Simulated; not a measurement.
Consider the following.

```
CELL_PARAMETERS angstrom
      0.00000     2.39935     2.39935
      2.39935     0.00000     2.39935
      2.39935     2.39935     0.00000
ATOMIC_POSITIONS crystal
  Ca 0.00000 0.00000 0.00000
  O  0.50000 0.50000 0.50000
```

The numbers are results of PBE, rigid bands (plane waves, PAW, scalar-relativistic), not measurements. Condition of this run: hydrostatic pressure of -2.2 GPa (compression positive) (the target of the relaxation). Cell: cell and atoms relaxed with PBEsol, then loaded as said.

Task: What conductivity effective mass do dilute electrons have at 300 K?

Result: 0.58 mₑ.

Task: Predict the hole conductivity mass (n e² τ/σ) at 300 K, by direction if it differs.

Result: 1.41 mₑ.

Task: And the band gap?

Result: 3.65 eV at this level; semilocal functionals usually fall short of the measured gap.

Rigid bands, one relaxation time for all states, no polarons. Spin-orbit coupling is left out; where it splits the top of the valence band it changes the hole mass and lowers the gap by about a third of the splitting. Geometry: cell and atoms relaxed with PBEsol.
